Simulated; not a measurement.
**Lattice constant a of rock-salt alkali halides: PBEsol against PBE**

unnamed code (plane waves, PAW); cells keep the symmetry of their structure type. The program is a plane-wave DFT code; potentials: the later of its two PAW sets. Static lattice, each level relaxed to under 0.1 GPa.

Here x stands for PBE a and y for PBEsol less PBE.

```
solid  PBE a (Å)  PBEsol less PBE (Å)
-----  ---------  -------------------
LiF        4.068               -0.060
KF         5.421               -0.114
NaCl       5.696               -0.094
RbCl       6.699                    ?
RbBr       7.018               -0.174
KI         7.182               -0.175
```

Fit y against x with a straight line, and predict the withheld value at x = 6.699.

With u = x - 5.9, the rows have u = -1.8320, -0.4790, -0.2040, 1.1180, 1.2820. Means: u -0.023000, y -0.1234. About the means, the sum of products is -0.24937 and the sum of squares of u is 6.5181; the slope is their ratio. Least squares gives y = -0.1243 - 0.03826·u. Residuals (row less fit): -0.0058, -0.0080, 0.0225, -0.0069, -0.0017; standard error 0.0148 (degrees of freedom: 3). The slope is -0.0383 with a standard error of 0.0058. At the withheld row, u = 0.7990, so y = -0.1243 - 0.03826 × 0.7990 = -0.1549 Å. The calculation gives -0.156 Å, 0.0011 Å below the prediction (1.0 % of the range of y in the table). The row lies between fitted rows. From the scatter of the fitted rows alone, a prediction at this place has a standard error of 0.0169 Å, so the miss is 0.1 times that.

The rows are a random draw from the solids of this series computed here; series whose standard error about the line passes 12 to 30 % of the range of y, or with no trend, aren't shown in this form.
